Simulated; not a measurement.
# (Mo,W): Mo₇W

A 16-atom cell of (Mo,W) started in the body-centred cubic structure, site fractions Mo 0.875, W 0.125, short-range order 0.00 among the nearest mixed sites of the first mixed sublattice (0 is random, a negative value favours unlike neighbours), space group C2/m at the end, a special quasirandom arrangement that stands for the random alloy.

The mixing enthalpy is taken against the end members in the body-centred cubic type, relaxed in the same cell and mesh. On this mesh even the pure metals relax slightly off cubic, which shifts energies by about as much as the mixing enthalpy found here, so its sign is not settled.

Computed with PBE (plane waves to 420 eV, PAW). Spin–orbit coupling is left out; the runs are not spin-polarised. The bond cutoff takes in both the first and the second neighbour shell, so the Mo–Mo and Mo–W averages mix the two, while the only W–W pair counted is a first-neighbour one; the averages don't show that W–W bonds are shorter. Its k-point mesh 5×6×5, Fermi–Dirac width 0.05 eV.

| Quantity | Result |
|---|---|
| volume per atom | 15.84 Å³ |
| Mo–Mo bonds (within 1.22 times the sum of covalent radii) | 2.920 Å on average, from 2.733 to 3.171 (85) |
| Mo–W bonds (within 1.22 times the sum of covalent radii) | 2.935 Å on average, from 2.738 to 3.168 (26) |
| W–W bonds (within 1.22 times the sum of covalent radii) | 2.744 Å on average, from 2.744 to 2.744 (1) |
| mixing enthalpy per site of the mixed sublattice | -1 meV, zero within the noise of the mesh |
| departure of the mean lattice parameter from Vegard's line | under 0.15 %, inside the noise of the relaxations |

```xyz
16
Lattice="1.5790 -4.7528 -4.7492 4.7432 1.5923 4.7432 -4.7492 -4.7528 1.5790" Properties=species:S:1:pos:R:3 pbc="T T T"
Mo    -1.5869    -7.9206    -1.5869
Mo    -0.0052    -6.3352    -3.1685
Mo    -3.1685    -6.3352    -0.0052
W     -1.5848    -4.7523    -1.5848
Mo    -0.0051    -6.3351    -0.0051
Mo     1.5753    -4.7498    -1.5844
Mo    -1.5844    -4.7498     1.5753
Mo    -0.0039    -3.1645    -0.0039
W      1.5757    -4.7473     1.5757
Mo     3.1594    -3.1644    -0.0039
Mo     0.0006     0.0009     0.0006
Mo    -0.0039    -3.1644     3.1594
Mo     1.5779    -1.5790     1.5779
Mo     4.7417    -1.5772     1.5776
Mo     1.5776    -1.5772     4.7417
Mo     3.1605     0.0052     3.1605
```
